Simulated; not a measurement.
```xyz
16
Lattice="0.0000 6.3329 6.3350 6.3329 0.0000 6.3350 6.3329 6.3329 0.0000" Properties=species:S:1:pos:R:3 pbc="T T T"
Pb     0.0000     0.1135     0.0000
Pb     3.0530     3.1664     0.0000
Pb     3.1664     0.0000     3.1675
Pb     6.3329     3.1664     3.2671
Pb     0.0000     3.1664     3.0679
Pb     3.1664     6.3329     3.1675
Pb     3.2799     3.1664     6.3350
Pb     6.3329     6.2194     6.3350
Se     3.1664     3.1664     3.1675
Se     6.3329     6.3329     3.1675
S      6.3329     3.1664     6.3350
Te     9.4993     6.3329     6.3350
Te     3.1664     6.3329     6.3350
Te     6.3329     9.4993     6.3350
Se     6.3329     6.3329     9.5025
Se     9.4993     9.4993     9.5025
```

The mixing enthalpy is taken against the end members in the rock salt type, relaxed in the same cell and mesh.

Values marked by level come from PBE (plane waves to 420 eV, PAW); HSE06 (plane waves to 420 eV, PAW). Geometries and values that name no level are of the first. Spin–orbit coupling is left out; with elements this heavy it can move edges by tenths of an eV. Its k-point mesh 4×4×4, Fermi–Dirac width 0.01 eV. HSE06 ran on meshes of its own (3×3×3); its edges and gaps are taken over the mesh and over extra points off it, mostly where PBE has its edges.

### Question
Give the composition and order of this alloy cell, and its volume, bond lengths, mixing enthalpy and gap.

### Answer
A 16-atom cell of Pb(S,Se,Te) started in the rock salt structure, site fractions S 0.125, Se 0.500, Te 0.375, short-range order -0.26 among the nearest mixed sites (0 is random, a negative value favours unlike neighbours), space group I4/mmm at the end, an ordered arrangement that its symmetry holds.
- volume per atom: 31.76 Å³
- Pb–Se bonds (within 1.22 times the sum of covalent radii): 3.168 Å on average, from 3.166 to 3.170 (24)
- Pb–Te bonds (within 1.22 times the sum of covalent radii): 3.204 Å on average, from 3.168 to 3.280 (18)
- Pb–S bonds (within 1.22 times the sum of covalent radii): 3.053 Å on average, from 3.053 to 3.053 (4); S has six Pb neighbours, and the other two, along the third axis, are slightly farther away and fall just outside this cut
- mixing enthalpy per site of the mixed sublattice: 57 meV
- departure of the mean lattice parameter from Vegard's line: under 0.15 %, inside the noise of the relaxations
- PBE gap over the mesh and listed points off it: 0.29 eV
- HSE06 gap (3×3×3 mesh): 0.68 eV
